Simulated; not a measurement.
# A computed series for NbN: pressure series

The parent structure is NbN in the rock salt structure (space group Fm-3m, No. 225; a = 4.411 Å).

Cell and atoms are relaxed at each pressure.

The values are results of r2SCAN (PAW, scalar-relativistic without spin-orbit coupling), not measurements.

| P (GPa) | V (Å³/atom) |
|---|---|
| -2.00 | 10.798 |
| -1.00 | 10.763 |
| 1.79 | 10.671 |
| 4.19 | 10.595 |
| 9.00 | 10.451 |
| 18.00 | 10.207 |
| 30.00 | 9.921 |
| 45.00 | 9.614 |
| 59.99 | 9.348 |

A third-order Birch–Murnaghan fit to these points gives V₀ = 10.73 Å³/atom, B₀ = 323 GPa and B₀′ = 4.3. At pressure 60 GPa the volume is 87.1 % of V₀.

Measured bulk modulus of NbN: 292 GPa (temperature not stated; as listed in arXiv:1102.4063); the computed value is for a static lattice, so the two differ by thermal effects too.

Load acts through the strain it causes; cell and atoms are relaxed under it. No phonon test of stability was made. No other phases were tried under pressure. The final runs are not spin-polarised.
